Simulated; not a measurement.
## Cu3Au: response to strain

Start from Cu3Au in the Cu3Au type structure (space group Pm-3m, No. 221; a = 3.781 Å; relaxed with 0.1 eV smearing). Axes: x, y, z lie along the cube axes.

Strains are applied to the cell and any free atomic positions relax; under biaxial strain the out-of-plane vector relaxes too.

Levels (PAW): PBE (420 eV, without spin-orbit coupling); r2SCAN (500 eV, no SOC).

The base cell above is that of PBE; each level relaxes its own structures.

Notes on the quantities. energy relative to the base: free energy F.

```json
[
 {"case": "biaxial strain −0.22 %, plane normal [001], relaxed out of plane", "energy relative to the base, PBE": "+0.1 meV/atom", "energy relative to the base, r2SCAN": "+0.1 meV/atom"},
 {"case": "biaxial strain +0.54 %, plane normal [001], relaxed out of plane", "energy relative to the base, PBE": "+0.3 meV/atom", "energy relative to the base, r2SCAN": "+0.3 meV/atom"},
 {"case": "biaxial strain +1.60 %, plane normal [001], relaxed out of plane", "energy relative to the base, PBE": "+2.7 meV/atom", "energy relative to the base, r2SCAN": "…"},
 {"case": "biaxial strain +2.60 %, plane normal [111], relaxed out of plane", "energy relative to the base, PBE": "+12 meV/atom", "energy relative to the base, r2SCAN": "+13 meV/atom"},
 {"case": "isotropic strain −2.72 %", "energy relative to the base, PBE": "+45 meV/atom", "energy relative to the base, r2SCAN": "+49 meV/atom"},
 {"case": "isotropic strain +0.71 %", "energy relative to the base, PBE": "+2.6 meV/atom", "energy relative to the base, r2SCAN": "+2.9 meV/atom"},
 {"case": "isotropic strain +0.98 %", "energy relative to the base, PBE": "+4.9 meV/atom", "energy relative to the base, r2SCAN": "+5.4 meV/atom"},
 {"case": "isotropic strain +2.41 %", "energy relative to the base, PBE": "+28 meV/atom", "energy relative to the base, r2SCAN": "…"},
 {"case": "uniaxial strain ε_xx = −1.26 %", "energy relative to the base, PBE": "+1.2 meV/atom", "energy relative to the base, r2SCAN": "…"},
 {"case": "uniaxial strain ε_yy = +3.63 %", "energy relative to the base, PBE": "+9.3 meV/atom", "energy relative to the base, r2SCAN": "…"},
 {"case": "uniaxial strain ε_zz = +0.97 %", "energy relative to the base, PBE": "+0.7 meV/atom", "energy relative to the base, r2SCAN": "…"}
]
```

Task: Complete the table.

Result: 
- biaxial strain +1.60 %, plane normal [001], relaxed out of plane, energy relative to the base, r2SCAN: +2.8 meV/atom
- isotropic strain +2.41 %, energy relative to the base, r2SCAN: +31 meV/atom
- uniaxial strain ε_xx = −1.26 %, energy relative to the base, r2SCAN: +1.3 meV/atom
- uniaxial strain ε_yy = +3.63 %, energy relative to the base, r2SCAN: +10 meV/atom
- uniaxial strain ε_zz = +0.97 %, energy relative to the base, r2SCAN: +0.8 meV/atom

The two levels differ by at most about 4.2 meV/atom. Near ties aside, they put the cases in the same order.

Stability against distortions was not tested. The final runs are not spin-polarised.
